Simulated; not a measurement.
Substrate model: beta-cristobalite SiO2(100) with geminal silanols, 2x2 cell, lowest Si atoms H-capped and held; cell 10.3 x 10.3 Å; in-plane lattice constant set by hand; about 5 Å thick over the host's atoms, 20 atoms held. The numbers are results of PBE-D3(BJ) (plane waves to 420 eV, PAW), not measurements. k mesh 1 x 1 x 1. The slab states were run without spin polarisation. A thicker slab, a larger cell or a denser mesh can move such energies by a tenth of an eV or more. Barriers come from a climbing-image nudged elastic band between relaxed ends, or a saddle search from its top (force threshold 0.05 eV/Å), without zero-point or thermal terms. The ends were relaxed from one prepared geometry each.

Elementary step: the surface fragment of TMG exchanges a second ligand with a neighbouring O-H group, starting from the surface left by an earlier step (TMG exchanges a ligand with a surface O-H group and alkane forms), after CH4 has left.

Top of the path, atoms near the reaction:

| atom | x (Å) | y (Å) | z (Å) |
|---|---|---|---|
| Si(1) | 0.385 | 5.422 | 5.734 |
| O(14) | -0.281 | 4.191 | 4.860 |
| O(15) | 0.565 | 6.766 | 4.824 |
| O(40) | 1.888 | 4.994 | 6.231 |
| H(41) | 2.140 | 4.283 | 7.224 |
| O(42) | -0.560 | 5.719 | 7.030 |
| O(50) | 4.865 | 5.727 | 7.066 |
| Ga(a0) | 3.130 | 5.792 | 7.619 |
| C(a1) | 2.727 | 3.843 | 8.439 |
| H(a2) | 1.799 | 3.650 | 8.991 |
| H(a3) | 3.107 | 2.924 | 7.971 |
| H(a4) | 3.492 | 4.098 | 9.196 |
| C(a5) | 2.484 | 7.446 | 8.430 |
| H(a6) | 2.709 | 7.478 | 9.503 |
| H(a7) | 2.997 | 8.285 | 7.944 |
| H(a8) | 1.397 | 7.514 | 8.296 |

A partial Hessian moves only the atoms 40, 41, 50, a0, a1, a2, a3, a4; the rest stay at rest.

### Question
What modes does it give at the top, and is this a first-order saddle within these atoms?

### Answer
1200i, 58, 100, 145, 160, 191, 246, 262, 364, 390, 430, 498, 601, 742, 800, 916, 1064, 1208, 1408, 1437, 1682, 2944, 3012, 3075 cm^-1. One clearly imaginary mode, so it is.

### Question
At the start the same atoms give 77, 97, 123, 136, 149, 177, 226, 250, 263, 335, 373, 571, 638, 721, 740, 926, 976, 1194, 1410, 1414, 2976, 3057, 3070, 3708 cm^-1. What is the zero-point correction to the barrier?

### Answer
Zero-point correction -0.12 eV, half the sum of the real modes at the top less that at the start, which turns the barrier of 0.93 eV into 0.81 eV.

Here TMG is trimethylgallium. The cristobalite slab is an idealised model of a hydroxylated silica surface, not a relaxed bulk phase.
